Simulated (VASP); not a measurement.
# AlN: transverse stress against strain

AlN (zinc blende, F-43m, 10.415 Å³/atom and stress up to 0.02 GPa in the relaxed cell, cube axes along x, y and z) under an equal strain ε along x and y, with z held. r2SCAN in VASP (plane waves, PAW), 600 eV, 12×12×12 Γ-centred mesh, Gaussian smearing 0.05 eV; ions are relaxed, or left where forces stay under 0.02 eV/Å, within the symmetry of each cell. Stress is positive for a compressed cell.

Here s stands for strain and y for stress zz.

```csv
strain (%),stress zz (GPa)
-3.00,?
-1.50,5.25
-1.00,3.41
-0.50,1.65
0.00,-0.02
0.50,-1.61
1.00,-3.13
1.50,-4.58
```

**Question.** Using a straight line, estimate the missing y at s = -3.00 from the other rows, showing the fit.

**Answer.** Means: s 0, y 0.139. About the means, the sum of products is -22.915 and the sum of squares of s is 7.0000; the slope is their ratio. Least squares gives y = 0.139 - 3.2736·s. Residuals (row less fit): 0.201, -0.003, -0.126, -0.159, -0.112, 0.005, 0.191; standard error 0.162 (degrees of freedom: 5). The slope gives the elastic constant 2C12 = 327 ± 6 GPa (± standard error of the fit, which holds the terms cut off). At the withheld row, y = 0.139 - 3.2736 × (-3.0) = 9.960 GPa. The calculation gives 11.30 GPa, 1.340 GPa above the prediction (8.4 % of the range of y in the table). The row lies outside the fitted rows, so this is an extrapolation. From the scatter of the fitted rows alone, a prediction at this place has a standard error of 0.252 GPa, so the miss is 5.3 times that.

A polynomial of degree 2 through the 12 other runs of the series gives 11.24 there, so most of the miss is curvature that the fit leaves out. AlN is here a metastable form; wurtzite is the usual one. Rows are the converged runs of the series near zero and its far end, less any whose ions stayed unrelaxed beside relaxed ones; series whose fitted rows scatter by over a few per cent of the range, as at a crossing or softening among them, aren't shown in this form. Most that stay on the fit to the last digits aren't either.
